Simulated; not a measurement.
**Si on the 1x1 (111) surface of fcc Rh, one in a 2x2 cell, started at the site 'hollow Rh-Rh-Rh over Rh at depth 4.4 Å'**

Level of theory: PBE (plane waves to 420 eV, PAW).

Set-up: 17 atoms, 6.5 Å thick at the start under the adsorbate (thin: gaps and levels are the slab's own); mesh 6x6x1; 0.1 eV smearing; dipole correction on; 8 atoms held, the rest relaxed; held to the start's symmetry, so lower structures may exist; no spin, no spin-orbit, no U, no dispersion correction. At the end it is bonded to 3 Rh. In PBE this state lies 0.09 eV over the lowest of the starts that converged ('bridge Rh-Rh (span 2.7 Å)').

The adsorption energy against an atom in bulk silicon (not a free atom) is -1.05 eV, the work function of the top face comes out as 4.91 eV and the change of the work function is -0.23 eV. The change of the step from the bottom to the top vacuum level, against the clean slab comes out as -0.19 eV. The energy released by relaxation is 0.60 eV, the height of the binding atom over the mean of the host atoms within 0.3 Å of the top one is 1.710 Å and the nearest host atoms of the binding atom is Rh at 2.33 Å, Rh at 2.33 Å, Rh at 2.33 Å. The largest move of a host atom is 0.07 Å and the caution is the clean host was not checked against rearrangement in a larger or rattled cell. The cost is very roughly 6 core-minutes.

A negative adsorption energy means that the adsorbate is more stable on the surface than in its reference.
